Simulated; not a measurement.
The band gap in a series of structures.

Cell A: Al3SiCN3 (P1), 32 atoms in the cell; this is a structure built by hand that this text hasn't matched to a measured one, k-point mesh 6×6×4 on the run's own vectors.
```yaml
crystal:
  lattice:
    - [6.27892, -0.01341, -0.00354]
    - [-3.15106, 5.44146, -0.00047]
    - [-0.00568, -0.00411, 10.02439]
  atoms:
    - { symbol: Si, position: [0.17266, 0.33527, 0.25065] }
    - { symbol: Si, position: [0.83980, 0.17103, 0.49643] }
    - { symbol: C, position: [0.15354, 0.32593, 0.43080] }
    - { symbol: N, position: [0.84740, 0.17232, 0.17865] }
    - { symbol: Si, position: [0.17123, 0.33345, 0.74616] }
    - { symbol: Si, position: [0.83235, 0.16699, 0.99718] }
    - { symbol: N, position: [0.14389, 0.32514, 0.93240] }
    - { symbol: N, position: [0.84729, 0.17672, 0.68326] }
    - { symbol: Al, position: [0.66525, 0.33624, 0.25225] }
    - { symbol: Al, position: [0.32985, 0.16052, 0.50202] }
    - { symbol: N, position: [0.67627, 0.32272, 0.44267] }
    - { symbol: N, position: [0.32951, 0.18356, 0.18672] }
    - { symbol: Al, position: [0.66806, 0.33916, 0.74996] }
    - { symbol: Al, position: [0.32937, 0.16090, 0.99237] }
    - { symbol: N, position: [0.67820, 0.32489, 0.94621] }
    - { symbol: C, position: [0.32943, 0.17743, 0.69877] }
    - { symbol: Al, position: [0.66616, 0.82904, 0.25468] }
    - { symbol: Al, position: [0.32712, 0.66671, 0.49993] }
    - { symbol: N, position: [0.67389, 0.85091, 0.44683] }
    - { symbol: N, position: [0.33148, 0.64650, 0.18931] }
    - { symbol: Al, position: [0.66757, 0.83055, 0.74806] }
    - { symbol: Al, position: [0.32912, 0.66841, 0.99852] }
    - { symbol: N, position: [0.67504, 0.85190, 0.94293] }
    - { symbol: N, position: [0.32580, 0.64990, 0.69734] }
    - { symbol: Al, position: [0.16177, 0.83100, 0.24749] }
    - { symbol: Al, position: [0.84454, 0.67105, 0.50161] }
    - { symbol: C, position: [0.17054, 0.83437, 0.43722] }
    - { symbol: N, position: [0.82199, 0.66201, 0.19312] }
    - { symbol: Al, position: [0.16184, 0.83282, 0.75336] }
    - { symbol: Al, position: [0.83764, 0.66860, 0.00410] }
    - { symbol: C, position: [0.16301, 0.82868, 0.94661] }
    - { symbol: N, position: [0.82840, 0.66529, 0.69239] }
```

Cell B: AlSiCN (P1), 32 atoms in the cell; this is a structure built by hand that this text hasn't matched to a measured one, k-point mesh 6×6×4 on the run's own vectors.
```
CELL_PARAMETERS angstrom
      6.25489     0.00184     0.00425
     -3.12584     5.39874    -0.00647
      0.00680    -0.00804    10.09551
ATOMIC_POSITIONS crystal
  Al 0.17100 0.33766 0.24663
  Si 0.84123 0.17536 0.50255
  C  0.15759 0.33942 0.44345
  N  0.82526 0.17084 0.17897
  Si 0.17216 0.32956 0.75336
  Si 0.83611 0.17438 0.99593
  C  0.15036 0.32630 0.93535
  N  0.83464 0.15768 0.68675
  Si 0.66146 0.33118 0.24879
  Al 0.33279 0.16700 0.50013
  C  0.68389 0.33920 0.43688
  C  0.34713 0.17228 0.19528
  Al 0.66275 0.33210 0.75266
  Al 0.32993 0.16089 0.00016
  N  0.67384 0.32388 0.94264
  C  0.32296 0.16110 0.69396
  Al 0.66356 0.83126 0.24689
  Si 0.32165 0.65826 0.50456
  N  0.67046 0.83925 0.44409
  N  0.33906 0.66930 0.18983
  Si 0.66911 0.83467 0.75084
  Al 0.32686 0.66764 0.99904
  N  0.67301 0.85034 0.93399
  C  0.33649 0.67219 0.69002
  Al 0.16985 0.83065 0.24598
  Si 0.83843 0.66233 0.50485
  N  0.15895 0.81661 0.44360
  N  0.82512 0.65269 0.19317
  Si 0.16694 0.84132 0.75729
  Al 0.83641 0.66378 0.99852
  C  0.16239 0.83003 0.93579
  C  0.83864 0.68086 0.68804
```

Cell C: AlSi3C3N (Cm), 32 atoms in the cell; this is a structure built by hand that this text hasn't matched to a measured one, k-point mesh 6×6×4 on the run's own vectors.
```
CELL_PARAMETERS angstrom
      5.39333    -3.10594     0.01011
     -5.39333    -3.10594    -0.01011
     -0.01876     0.00000   -10.10411
ATOMIC_POSITIONS crystal
  Si 0.16890 0.33321 0.25286
  Si 0.83535 0.16465 0.49766
  C  0.16289 0.32368 0.43379
  C  0.82997 0.17003 0.18472
  Si 0.16824 0.33674 0.75255
  Si 0.83347 0.16653 0.99503
  C  0.16042 0.33804 0.94036
  C  0.83417 0.16583 0.68815
  Si 0.66393 0.33607 0.25585
  Si 0.32738 0.16212 0.50156
  C  0.66560 0.33440 0.43970
  N  0.34625 0.18757 0.19135
  Si 0.66814 0.33186 0.74859
  Al 0.33626 0.16809 0.99608
  N  0.67383 0.32617 0.93341
  C  0.33352 0.16713 0.69301
  Si 0.66679 0.83110 0.25286
  Al 0.33202 0.66798 0.50278
  C  0.67632 0.83711 0.43379
  N  0.34155 0.65845 0.18544
  Si 0.66326 0.83176 0.75255
  Si 0.33345 0.66655 0.99394
  C  0.66196 0.83958 0.94036
  C  0.33368 0.66632 0.69832
  Al 0.16533 0.83467 0.25082
  Si 0.83788 0.67262 0.50156
  C  0.16067 0.83933 0.44139
  N  0.81243 0.65375 0.19135
  Si 0.16909 0.83091 0.75653
  Al 0.83191 0.66374 0.99608
  C  0.17250 0.82750 0.94457
  C  0.83287 0.66648 0.69301
```

Plane-wave PAW calculations with the program, its PAW set soft_1, cutoff 420 eV. The structures are at rest with PBE; other levels are single points on them. HSE06 runs on coarser k-point meshes, which give the PBE gaps of the finer ones within 0.03 eV. Neutral cells; Fermi-Dirac smearing of at most 0.05 eV in the solids, energies taken to zero width. The lattices are those relaxed with PBE, so at other levels the solids can be strained, which adds to the spread. Larger cells are relaxed from a start prepared with the learned potential CHGNet, on a coarser mesh till forces fall under 0.03 eV/Å, which some starts already meet. No structure search was made; lower ones may exist. A dispersion term ran beside these levels; it doesn't touch the electrons. Gaps are highest filled to lowest empty Kohn-Sham level on the run's k-point mesh, states of defects and surfaces included; edges off the mesh make the true gap smaller, and under 0.08 eV counts as none; a gap is called direct where the least direct separation is within 0.02 eV of it.

Task: Predict the band gap (eV) of each cell with PBE.

Result: 
| cell | PBE |
|---|---|
| A | 1.78 |
| B | 1.33 |
| C | 1.87 |

With PBE the value is lowest for B and highest for C.

Task: How do the other levels compare?

Result: 
| cell | HSE06 |
|---|---|
| A | 2.84 |
| B | 2.33 |
| C | 2.84 |

With HSE06 the value is lowest for B and highest for A and C.
